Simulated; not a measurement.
# NaCl: pressure series

Take NaCl in the anti-NiAs type structure (Cl on the Ni sites, Na on the As sites; space group P6_3/mmc, No. 194; a = 3.857 Å, c = 6.986 Å; a cell from a computed database, its experimental status unchecked) as the base.

Cell and atoms are relaxed at each pressure.

Method: PBEsol, PAW, 420 eV (scalar-relativistic without spin-orbit coupling).

```
case              lattice parameter a  band gap  smallest direct gap
----------------  -------------------  --------  -------------------
base                          3.857 Å   4.38 eV              4.56 eV
pressure −2 GPa               4.012 Å   4.06 eV              4.23 eV
pressure −1 GPa               3.925 Å   4.24 eV              4.42 eV
pressure 0.3 GPa              3.839 Å   4.43 eV              4.59 eV
pressure 0.7 GPa              3.817 Å   4.48 eV              4.63 eV
pressure 1.5 GPa              3.777 Å   4.58 eV              4.71 eV
pressure 3 GPa                3.714 Å   4.75 eV              4.85 eV
pressure 5 GPa                3.644 Å   4.96 eV              5.00 eV
pressure 7.5 GPa              3.574 Å   5.16 eV                    –
pressure 10 GPa               3.516 Å   5.31 eV                    –
```

Load acts through the strain it causes; cell and atoms are relaxed under it. Stability against distortions was not tested. No other phases were tried under pressure. The base started in P-62m and relaxed to P6_3/mmc at this level. This is not the structure that NaCl has at room temperature and ambient pressure.
